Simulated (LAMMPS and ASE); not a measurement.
Interatomic potentials scored against PBE on 5 thermal frames of Pd (fcc), 32 atoms, from DFT MD at 910 K and 0 GPa (started from the crystal; by its diffusion the run was solid).

Reference: DFT, PBE, plane waves, the unnamed code's default PAW set, run with the unnamed code on a 2x2x2 k-mesh shifted by half a step, whose own sampling error enters the misses; rms force 0.73 eV/Å, static pressure -1.4 GPa, which carries the basis error of a finite cutoff. Potentials ran in LAMMPS and ASE. The MPtrj networks were trained on PBE and PBE+U, and their training set holds relaxations of crystals, many of these compositions among them. Potentials trained on another functional, or fitted to measurement, also carry the gap between that and the reference.

- CHGNet 0.3.0: CHGNet 0.3.0, trained on MPtrj (PBE and PBE+U)
- CHGNet r2SCAN: CHGNet transfer-learned on r2SCAN data
- MEAM library.meam-Pd: classical MD, LAMMPS pair style meam, file library.meam (library.meam-Pd)
- EAM-type universal-3 set of Foiles, Baskes and Daw: classical MD, LAMMPS pair style eam, the elements' _u3.eam files (universal-3 set of Foiles, Baskes and Daw)
- SevenNet-l3i5: SevenNet-l3i5, trained on MPtrj
- fitted Lennard-Jones: Lennard-Jones 12-6 pair potential, with sigma and epsilon fitted to these very forces
- SevenNet-0: SevenNet-0, trained on MPtrj
- EMT: effective-medium theory as shipped with ASE

| potential | force RMSE (eV/Å) | RMSE over rms force | force correlation | relative energy RMSE (meV/atom) | static pressure miss (GPa) |
|---|---|---|---|---|---|
| CHGNet 0.3.0 | 0.20 | 0.27 | 0.99 | 2.9 | (withheld) |
| CHGNet r2SCAN | 0.52 | 0.72 | 0.92 | 8.8 | -4.1 |
| MEAM library.meam-Pd | 0.86 | 1.19 | 0.79 | 9.6 | (withheld) |
| EAM-type universal-3 set of Foiles, Baskes and Daw | 0.26 | 0.36 | 0.99 | 2.4 | (withheld) |
| SevenNet-l3i5 | 0.10 | 0.14 | 0.99 | 1.7 | +0.9 |
| fitted Lennard-Jones | 0.11 | 0.15 | 0.99 | 2.0 | (withheld) |
| SevenNet-0 | 0.19 | 0.27 | 0.99 | 2.0 | +0.9 |
| EMT | 0.26 | 0.36 | 0.98 | 3.9 | -5.6 |

**Question.** Complete the blanks.

**Answer.** 
- MEAM library.meam-Pd, static pressure miss (GPa): -8.4
- CHGNet 0.3.0, static pressure miss (GPa): +1.2
- EAM-type universal-3 set of Foiles, Baskes and Daw, static pressure miss (GPa): -8.6
- fitted Lennard-Jones, static pressure miss (GPa): +9.0
